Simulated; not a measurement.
The reference is MoS2 in the 3R-MoS2 type structure (space group R3m, No. 160; a = 3.1156 Å, c = 17.3564 Å (hexagonal axes); layered, stacked along the Cartesian z axis).

All numbers come from Kohn–Sham DFT with the PBEsol-D3(BJ) functional, run with PAW and 420 eV plane waves, no SOC.

One change was made to it. Results:

The band gap decreases by 0.175 eV to 0.33 eV; the lattice parameter a drops by 2.1 pm to 309.5 pm.

### Question
Which change produced these results?
A. pressure 100 GPa
B. pressure 30 GPa
C. pressure 3 GPa

### Answer
C, pressure 3 GPa. For comparison, the band gap in the other runs: pressure 30 GPa gives zero; pressure 100 GPa gives zero.

A case with no gap was solved on a k-mesh chosen for an insulator, which is coarse for it. Load acts through the strain it causes; cell and atoms are relaxed under it. Stability against distortions was not tested. Competing high-pressure phases were not computed. The final runs are not spin-polarised. A zero or small gap of MoS2 under pressure 30 GPa can be the functional's error rather than a property of the material.
